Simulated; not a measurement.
```yaml
crystal:
  lattice:
    - [4.02460, 0.00000, 0.00000]
    - [0.00000, 4.02460, 0.00000]
    - [0.00000, 0.00000, 35.55057]
  atoms:
    - { symbol: Ba, position: [0.00000, 0.00000, 0.01209] }
    - { symbol: O, position: [0.50000, 0.50000, 0.00443] }
    - { symbol: Hf, position: [0.50000, 0.50000, 0.07263] }
    - { symbol: O, position: [0.50000, 0.00000, 0.06543] }
    - { symbol: O, position: [0.00000, 0.50000, 0.06543] }
    - { symbol: Ba, position: [0.00000, 0.00000, 0.13608] }
    - { symbol: O, position: [0.50000, 0.50000, 0.12929] }
    - { symbol: Hf, position: [0.50000, 0.50000, 0.19773] }
    - { symbol: O, position: [0.50000, 0.00000, 0.19023] }
    - { symbol: O, position: [0.00000, 0.50000, 0.19023] }
    - { symbol: Ba, position: [0.00000, 0.00000, 0.26089] }
    - { symbol: O, position: [0.50000, 0.50000, 0.25426] }
    - { symbol: Hf, position: [0.50000, 0.50000, 0.32258] }
    - { symbol: O, position: [0.50000, 0.00000, 0.31507] }
    - { symbol: O, position: [0.00000, 0.50000, 0.31507] }
    - { symbol: Ba, position: [0.00000, 0.00000, 0.38597] }
    - { symbol: O, position: [0.50000, 0.50000, 0.37912] }
    - { symbol: Hf, position: [0.50000, 0.50000, 0.44722] }
    - { symbol: O, position: [0.50000, 0.00000, 0.44012] }
    - { symbol: O, position: [0.00000, 0.50000, 0.44012] }
    - { symbol: La, position: [0.00000, 0.00000, 0.51845] }
    - { symbol: O, position: [0.50000, 0.50000, 0.50328] }
    - { symbol: Sc, position: [0.50000, 0.50000, 0.57146] }
    - { symbol: O, position: [0.50000, 0.00000, 0.55847] }
    - { symbol: O, position: [0.00000, 0.50000, 0.55847] }
    - { symbol: La, position: [0.00000, 0.00000, 0.64453] }
    - { symbol: O, position: [0.50000, 0.50000, 0.62732] }
    - { symbol: Sc, position: [0.50000, 0.50000, 0.69691] }
    - { symbol: O, position: [0.50000, 0.00000, 0.68423] }
    - { symbol: O, position: [0.00000, 0.50000, 0.68423] }
    - { symbol: La, position: [0.00000, 0.00000, 0.77002] }
    - { symbol: O, position: [0.50000, 0.50000, 0.75278] }
    - { symbol: Sc, position: [0.50000, 0.50000, 0.82240] }
    - { symbol: O, position: [0.50000, 0.00000, 0.80973] }
    - { symbol: O, position: [0.00000, 0.50000, 0.80973] }
    - { symbol: La, position: [0.00000, 0.00000, 0.89542] }
    - { symbol: O, position: [0.50000, 0.50000, 0.87825] }
    - { symbol: Sc, position: [0.50000, 0.50000, 0.94842] }
    - { symbol: O, position: [0.50000, 0.00000, 0.93536] }
    - { symbol: O, position: [0.00000, 0.50000, 0.93536] }
```

All values below come from PBE (plane waves to 420 eV, PAW). Scalar-relativistic, without spin–orbit coupling. Its k-point mesh 9×9×1, Fermi–Dirac width 0.05 eV.

This cell holds two materials in layers. Name them, and give its main results.

A (001) superlattice of 4 unit cells of BaHfO3 and 4 of LaScO3 (both in the cubic perovskite type), in-plane lattice that of KTaO3; the cell holds Ba4O24Hf4La4Sc4 (LaScO3 held in this type, which need not be the stable form; untilted, as the cell's symmetry holds it, where a distortion can lie lower; ending in P4mm with a mean c/a of 1.10, so no longer cubic).
```
Quantity                                                                                                                                                                                 Value
-------------------------------------------------------------------------  -------------------------------------------------------------------------------------------------------------------
strain of bulk BaHfO3 held on this lattice, in plane and along the normal                                                                                                -4.32 %, then +2.53 %
strain of bulk LaScO3 held on this lattice, in plane and along the normal                                                                                                -1.13 %, then +0.55 %
band offsets                                                               not given, since the middle of a layer isn't like its bulk (the averaged potential bends, or planes rumple or pair)
```
